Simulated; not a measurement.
Consider Al in the fcc (Cu type) structure (space group Fm-3m, No. 225; a = 4.0408 Å; relaxed with 0.1 eV smearing). Axes: x, y, z lie along the cube axes.

(Cell as relaxed with PBE.)

Levels (PAW, earlier PAW set): PBE (420 eV, no spin-orbit coupling); r2SCAN (500 eV, without spin-orbit coupling).

Each level relaxes its own structure.

```csv
base,PBE,r2SCAN
volume per atom,16.49 Å³,15.91 Å³
lattice parameter a,4.041 Å,3.992 Å
band gap,zero,zero
```

It is then changed as follows: tensile biaxial strain of 0.26 % in the plane normal to [110], as in epitaxy on a mismatched substrate; the out-of-plane cell vector and the atoms relax.

```json
[
 {"quantity": "energy relative to the base (free energy F)", "PBE": "+0.1 meV/atom", "r2SCAN": "___"},
 {"quantity": "volume per atom", "PBE": "16.54 Å³", "r2SCAN": "___"},
 {"quantity": "mean in-plane stress (compression positive)", "PBE": "-0.3 GPa", "r2SCAN": "___"}
]
```

Q: Given the PBE results, estimate those of r2SCAN.

A: 
- energy relative to the base (free energy F), r2SCAN: +0.1 meV/atom
- volume per atom, r2SCAN: 15.96 Å³
- mean in-plane stress (compression positive), r2SCAN: -0.4 GPa

PBE's volume per atom lies 0.58 Å³ above r2SCAN's (3.6 %); PBE's in-plane stress lies 0.1 GPa above r2SCAN's; the two agree on the energy relative to the base. Neither level is exact; r2SCAN is the comparison here, not a measurement.

A biaxial case was relaxed in a doubled cell and then solved in the primitive one. Whether these cells are dynamically stable was not tested.
